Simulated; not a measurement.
Reference: PbS (Cmcm), PBEsol, rigid bands (plane waves, PAW, scalar-relativistic); axes and stresses refer to this cell.

```
PbS
1.0
    2.04899    -5.79749     0.00000
    2.04899     5.79749     0.00000
    0.00000     0.00000     4.23505
Pb S
2 2
Direct
  0.87292   0.12708   0.75000
  0.12708   0.87292   0.25000
  0.64100   0.35900   0.75000
  0.35900   0.64100   0.25000
```

The Seebeck coefficient, p-type 1e19 cm⁻³ is 249 μV/K, the hole conductivity mass comes out as 0.22 mₑ and the hole mass along z is 0.141 mₑ.

Question: Change: functional r2SCAN on the same cell. What happens to Seebeck coefficient, p-type 1e19 cm⁻³, hole conductivity mass, hole mass along z?

Answer: Seebeck coefficient, p-type 1e19 cm⁻³ moves little, to 250 μV/K; hole conductivity mass grows to 0.25 mₑ; hole mass along z increases to 0.172 mₑ.

Masses are for dilute carriers at 300 K, harmonic means over directions unless an axis is named. Seebeck coefficients are for the stated density at 300 K, with one relaxation time for all states and whether or not that doping can be reached. Spin-orbit coupling is left out unless a row names it; without it the gap and masses of crystals with these elements can be far off. 

PbS (Cmcm) is not the form stable at room temperature and pressure; it is a metastable, high-pressure, high- or low-temperature or hypothetical form.
